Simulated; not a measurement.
**Be_Si (4H silicon carbide host)**

Calculation: PBE, PAW (plane waves to 420 eV). The supercell holds 96 host sites (3×2×1 repeats of the orthorhombic cell, not of the primitive hexagonal one), with a 2×2×2 shifted k-point sampling for the final energies. Site at the start: the Si(k) site. Finite-size correction: monopole term and site-potential alignment. Dielectric constants: PBE linear response of the host. Host gap at this level: 2.23 eV. A cell of this size leaves errors of a few tenths of an eV. Levels are measured in PBE's own, too narrow, gap. Spin–orbit coupling is left out. Each state is the lowest found from its start.

Formation energies E_f are given with the Fermi level at the valence-band maximum. Chemical conditions: C-rich (Δμ(Si) = -0.41 eV, Δμ(Be) = -0.35 eV, bounded by Be2C (Fm-3m); only phases computed here count, gases as isolated molecules at 0 K); Si-rich (Δμ(Si) = 0.00 eV, Δμ(Be) = -0.15 eV, bounded by Be2C (Fm-3m); only phases computed here count, gases as isolated molecules at 0 K). Reference phases: Be: hcp Be, Si: silicon.

| charge | moment (μB) | largest move off a lattice site (Å) | image correction with alignment (eV) | E_f, C-rich (eV) | E_f, Si-rich (eV) | above the lowest spin state (eV) |
|---|---|---|---|---|---|---|
| +1* | 1.0 | 0.10 | – | – | – | 0.00 |
| 0† | 0.0 | 0.10 | 0.00 | 3.66 | 3.86 | 0.00 |
| 0† | not spin-polarised | 0.10 | 0.00 | 3.66 | 3.86 | 0.00 |
| −1 | 1.0 | 0.06 | 0.32 | 3.89 | 4.10 | 0.00 |
| −2 | not spin-polarised | 0.05 | 0.94 | 4.57 | 4.77 | 0.00 |

* At this level the carrier isn't localised at the defect: at charge +1 holes occupy the valence band. Such a state is shallow or no state of the defect, and this cell gives it no level.

† Not settled in this cell, so no level is given: charge 0: a level filled in part, carriers not clearly localised.

Starting moments that weren't kept: charge 0 began with 2 μB and ended with 0.0.

No other site or start that was run ended lower by more than 0.1 eV.

Transition levels above the valence-band maximum: ε(−1/−2) = 0.68 eV. With a charge missing or unsettled, these needn't be thermodynamic levels.

Flagged in the runs: a host whose relaxation on this sampling wasn't shown to rest.
